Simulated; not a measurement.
**Step by step: energy of one form of C over another**

Consider the energy of one form of C over another. The value is E(A) − E(B), in meV per atom.

A: C (Pm-3n), 46 atoms in the cell; this is a structure built by hand that this text hasn't matched to a measured one. Conventional cell: a = b = c = 6.6719 Å, α = β = γ = 90.00°.

B: C (graphite, P6₃/mmc), 4 atoms in the cell. Conventional cell: a = b = 2.4650 Å, c = 6.7419 Å, α = β = 90.00°, γ = 120.00°.

The program with PAW potentials; structures come from PBE+D3(BJ) relaxations, nuclei static, no net charge. The program runs with its default PAW set. Other levels take these structures. The lattices are those relaxed with PBE+D3(BJ), so at other levels the solids can be strained. Larger cells are relaxed from a start prepared with the learned potential CHGNet, on a coarser mesh till forces fall under 0.03 eV/Å, which some starts already meet. A dispersion term (D3(BJ), or D4 for r2SCAN) was computed beside these levels and is taken off wherever the name lacks it. No phonons were computed, so the higher form may be unstable once its symmetry is let go.

Total energies of the cells in eV, at zero smearing width. They compare only within one column; the weights balance every element.

```csv
cell,atoms,weight,r2SCAN
A: C (Pm-3n),46,+1,-11565.13463
B: C (graphite),4,−23/2,-1006.66207
```

r2SCAN: (-11565.13463) − 23/2 × (-1006.66207) = 11.479 eV; dividing by 46 atoms gives 250 meV/atom.

What follows from the r2SCAN value: Against the thermal energy at 300 K, k_BT = 25.9 meV, the difference of 249.5 meV per atom is 9.6 k_BT. To turn the order at 1000 K, where k_BT = 86.2 meV, the higher one would need 2.9 k_B per atom more entropy.
